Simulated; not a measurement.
CdSiP2: response to strain

Take CdSiP₂ in the chalcopyrite structure (space group I-42d, No. 122) as the base.

```
CdSiP2
1.0
   -2.86195     2.86195     5.29123
    2.86195    -2.86195     5.29123
    2.86195     2.86195    -5.29123
Cd Si P
2 2 4
Cartesian
  0.00000   2.86195   2.64561
  0.00000   0.00000   0.00000
  2.86195   0.00000   2.64561
  0.00000   0.00000   5.29123
  1.43098   1.69184  -1.32281
  1.43098   1.17012   3.96842
  4.03207   1.43098   1.32281
 -1.17012   1.43098   6.61403
```

Cartesian axes are those of the cell as printed.

Strains are applied to the cell and any free atomic positions relax; under biaxial strain the out-of-plane vector relaxes too; under stress the whole cell relaxes.

Levels (PAW): PBE (420 eV, no SOC); PBEsol (420 eV, without spin-orbit coupling).

The base cell above is that of PBE; each level relaxes its own structures.

| case | band gap, PBE | band gap, PBEsol |
|---|---|---|
| biaxial strain +0.81 %, plane normal [001], relaxed out of plane | 1.35 eV | ? |
| isotropic strain −2.31 % | 1.27 eV | 1.08 eV |
| isotropic strain +1.80 % | 1.38 eV | 1.35 eV |
| uniaxial strain ε_xx = −1.40 % | 1.43 eV | ? |
| tensor shear ε_xz = +2.04 % | 1.34 eV | 1.15 eV |
| strain tensor (xx, yy, zz, yz, xz, xy) = (+1.30, −0.59, −0.20, −1.07, −1.01, +0.15) % | 1.36 eV | ? |
| tensor shear ε_yz = −2.13 % | 1.34 eV | 1.15 eV |
| uniaxial stress, 5 GPa compression along z | 0.45 eV | ? |

What belongs in the blanks?


- biaxial strain +0.81 %, plane normal [001], relaxed out of plane, band gap, PBEsol: 1.16 eV
- uniaxial strain ε_xx = −1.40 %, band gap, PBEsol: 1.25 eV
- strain tensor (xx, yy, zz, yz, xz, xy) = (+1.30, −0.59, −0.20, −1.07, −1.01, +0.15) %, band gap, PBEsol: 1.17 eV
- uniaxial stress, 5 GPa compression along z, band gap, PBEsol: 0.17 eV

PBE lies above PBEsol in every row, by 0.03 eV to 0.28 eV. They disagree on the order of uniaxial strain ε_xx = −1.40 % and isotropic strain +1.80 %.

Stability under load was not tested beyond the relaxation. A zero or small gap of CdSiP2 under uniaxial stress, 5 GPa compression along z can be the functional's error rather than a property of the material.
